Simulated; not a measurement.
A run: Si with a change (x(Ge) = 0.5, 4 atoms, R-3m); the program, PBE, PAW, cutoff 420 eV, no SOC.

Input:

Input:
```yaml
crystal:
  lattice:
    - [1.9811424832, 1.143813146, 6.4629835051]
    - [-1.9811424832, 1.143813146, 6.4629835051]
    - [0, -2.287626292, 6.4629835051]
  atoms:
    - { symbol: Ge, position: [0.935751455, 0.935751455, 0.935751455] }
    - { symbol: Si, position: [0.439101727, 0.439101727, 0.439101727] }
    - { symbol: Si, position: [0.560898273, 0.560898273, 0.560898273] }
    - { symbol: Ge, position: [0.064248545, 0.064248545, 0.064248545] }
basis: { ecutwfc: 420, ecutrho_ratio: 4, xc_grid: 2, fft_grid_basis: typed }
kpoints: { mp_grid: { grid: [10, 10, 10] } }
hamiltonian:
  xc: pbe
  dispersion: none
  pseudopotentials: { kind: paw }
scf: { occupations: { method: fermi_dirac, width: 0.05 }, convergence: { dr2_threshold: 0.0000000004 } }
output: { forces: true, stress: true }
checkpoint: { write: state.ck, write_every: 1000 }
```

Output (explanatory and most iteration lines left out):

```
Pseudopotential: Ge, paw, valence charge 14
Pseudopotential: Si, paw, valence charge 4
Crystal: 4 atoms, lattice volume = 87.873 Å³
Basis set: ecut = 420 eV, 1731 PW (Γ), exchange–correlation on 96×96×96 points (8 copies of the dense FFT grid, shifted against one another)
Bands: 22, of which v1, the nominal top of the filled ones, is band 18 counted from 1 (17 counted from 0)
Symmetry: 12 space group operations
Space group: R-3m (ITA 166), of the structure as read, at distance tolerance 4.4e-5 Å
k-points: 116 of 1000
Functional: x = pbe(κ = 0.804, μ = 0.2195149727645171), c = pbe(β = 0.06672455060314922)
SCF iter   1: F=—  HF=-9861.514814 eV  |F-HF|=—  |Δ(HF+E_count)|=         —  Δρ=1.42e-3  dr2=2.32e-3  ethr=1.77e-3  ⟨swp⟩=6.1  Hψ=12428  notcnv=0
SCF iter   2: F=—  HF=-9861.513908 eV  |F-HF|=—  |Δ(HF+E_count)|=   9.06e-4  Δρ=9.48e-4  dr2=8.79e-4  ethr=6.43e-6  ⟨swp⟩=2.0  Hψ=5122  notcnv=0
SCF 1 converged in 8 iterations: F = -9861.513894 eV  dr2 = 1.07e-10
SCF converged after 8 iterations
Free energy (F): -9861.513894 eV
Internal energy: -9861.513795 eV  (E = F + TS)
E sigma→0 (E₀):  -9861.513844 eV
Entropy (-TS):   -0.000099 eV (-0.025 meV/atom)
Fermi energy:    7.301884 eV
--- Forces (eV/Å), atoms counted from 1 ---
  atom   1  Ge     0.00000000     0.00000000    -0.00023519
  atom   2  Si    -0.00000000     0.00000000    -0.00058614
  atom   3  Si     0.00000000    -0.00000000     0.00058614
  atom   4  Ge     0.00000000    -0.00000000     0.00023519
--- Stress (GPa, compression-positive) ---
        0.000793       0.000000       0.000000
        0.000000       0.000793       0.000000
        0.000000       0.000000       0.004122
  P = ⅓ Tr σ = 0.0019 GPa (0.019 kbar)
```

Each cell is one ordered arrangement of few atoms, which overstates ordering effects compared with a random alloy. Stability against distortions was not tested. The cell was made from Si by this change: x(Ge) = 0.5, 4 atoms, R-3m.
